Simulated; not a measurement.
Starting structure for Hf on the 1x1 (100) surface of rock-salt TiN (cut with top plane N + Ti), one in a 2x1 cell, started at the site 'top N'.

Host crystal: rock-salt TiN, a metal or without a clear band gap (PBE).

```
CELL_PARAMETERS angstrom
      6.00603     0.00000     0.00000
      0.00000     3.00301     0.00000
      0.00000     0.00000    25.50000
ATOMIC_POSITIONS crystal
  N  0.00000 0.00000 0.37332
  N  0.50000 0.00000 0.37332
  Ti 0.25000 0.50000 0.37990
  Ti 0.75000 0.50000 0.37990
  N  0.25000 0.50000 0.45741
  N  0.75000 0.50000 0.45741
  Ti 0.00000 0.00000 0.45964
  Ti 0.50000 0.00000 0.45964
  N  0.00000 0.00000 0.54259
  N  0.50000 0.00000 0.54259
  Ti 0.25000 0.50000 0.54036
  Ti 0.75000 0.50000 0.54036
  N  0.25000 0.50000 0.62668
  N  0.75000 0.50000 0.62668
  Ti 0.00000 0.00000 0.62010
  Ti 0.50000 0.00000 0.62010
  Hf 0.25000 0.50000 0.72629
```

Level of theory: PBE (plane waves to 420 eV, PAW).

Model: 17-atom slab, 6.5 Å thick at the start under the adsorbate (thin: gaps and levels are the slab's own), 5x10x1 mesh, Fermi-Dirac 0.1 eV, dipole correction, 8 atoms held, the rest relaxed; symmetry of the start imposed; spin-polarised, no spin-orbit, no U, no dispersion correction. Held atoms (counted from 1): 1, 2, 3, 4, 5, 6, 7, 8.

### Question
Which atoms move most when this structure relaxes, how far, and what energy is gained?

### Answer
the energy falls by 0.95 eV. The run ends with a moment of 0.0 μB a cell. At the end it is bonded to N + 4 Ti. In PBE it is, or lies within 0.03 eV of, the lowest of the starts that converged. Moves over a fifth of the largest (Å, atoms counted from 1):

| atom | Δx | Δy | Δz |
|---|---|---|---|
| Hf17 | 0.00 | 0.00 | -0.49 |
| Ti11 | 0.00 | 0.00 | 0.11 |
| Ti15 | -0.07 | 0.00 | 0.07 |
| Ti16 | 0.07 | 0.00 | 0.07 |

Path of the relaxation:

```csv
step,E − E_final (eV),largest force component (eV/Å)
1,0.955,2.186
2,0.405,1.886
3,0.064,0.526
4,0.009,0.227
5,0.001,0.105
6,0.000,0.023
7,0.000,0.023
```
